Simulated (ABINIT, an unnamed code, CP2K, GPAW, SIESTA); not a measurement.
## ZrS2 (P-3m1, 3 atoms in the cell) computed with different codes at matched settings

Band-structure calculation.

```xyz
3
Lattice="3.7648 0.0000 0.0000 -1.8824 3.2604 0.0000 0.0000 0.0000 6.1613" Properties=species:S:1:pos:R:3 pbc="T T T"
Zr     0.0000     0.0000     0.0000
S      1.8824     1.0868     4.6955
S      0.0000     2.1736     1.4658
```

Shared settings, as the unnamed code writes them: kpoints.mp_grid.grid = 8 8 5; scf.occupations.method = fixed. Potentials and cutoffs stand in the table.

```
code                                                                                                                      model  gap along the path (eV)  smallest direct gap (eV)       cutoff
------  -----------------------------------------------------------------------------------------------------------------------  -----------------------  ------------------------  -----------
CP2K                                                    PBE, GPW, DZVP-MOLOPT-SR-GTH basis, GTH-PBE potentials (GTH_POTENTIALS)                     1.03                      1.55  grid 500 Ry
SIESTA  GGA PBE, numerical atomic orbitals DZP, PseudoDojo PBE standard norm-conserving potentials (rewritten from UPF to PSML)                     0.87                      1.37  grid 300 Ry
GPAW                                                                               PBE, GPAW PAW datasets PBE (gpaw-data 1.0.1)                     1.06                      1.59       550 eV
unnamed                                                                                                          PBE, PAW files                     1.06                      1.59      default
ABINIT                                                                                              PBE, PAW (JTH v2.0 PBE PAW)                     1.06                      1.60        42 Ry
```

The spread over the programs that give each value: gap along the path within 0.19 eV; smallest direct gap within 0.23 eV.

CP2K and SIESTA use small atom-centred bases, whose incompleteness enters pressures, forces and empty levels differently from a plane-wave cutoff.

In the gap along the path, SIESTA stands apart from the plane-wave programs.

The starting cell comes from a database of computed structures (which also holds hypothetical and non-ambient phases and stackings), without a prior relaxation at this level. Its lattice was rescaled by a random factor within 2.5 % of one.

Left out of this page: Quantum ESPRESSO, Elk and FLEUR (not drawn, or without a comparable value).

Keys are those of the unnamed code.
